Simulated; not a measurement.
Consider a (11-20) superlattice of 7 layers of GaP and 7 of MgS (both in the wurtzite type), in-plane lattice that of MgS; the cell holds Ga14P14Mg14S14 (GaP and MgS held in this type, which need not be the stable form). Offsets are the edge of MgS less that of GaP.

Levels used, each named beside its values: PBE (plane waves to 420 eV, PAW); HSE06 (plane waves to 420 eV, PAW). Geometries and values that name no level are of the first. No spin–orbit coupling; PBE gaps are too small against experiment. Its k-point mesh 4×4×1, Fermi–Dirac width 0.01 eV. HSE06 ran on meshes of its own (3×3×5); its edges and gaps are taken over the mesh and over extra points off it, mostly where PBE has its edges.

Problem. Predict its period, gap and band alignment.

Solution. 
- period = 27.61 Å
- in-plane lattice vector = 7.023 Å
- strain of bulk GaP held on this lattice, in plane and along the normal = +4.46 and +1.52 %, then -1.40 %
- PBE gap of the superlattice over the mesh and listed points off it = 1.58 eV
- valence offset, MgS less GaP (PBE) = -1.88 eV
- valence offset, MgS less GaP (HSE06 edges on the PBE line-up) = -2.20 eV
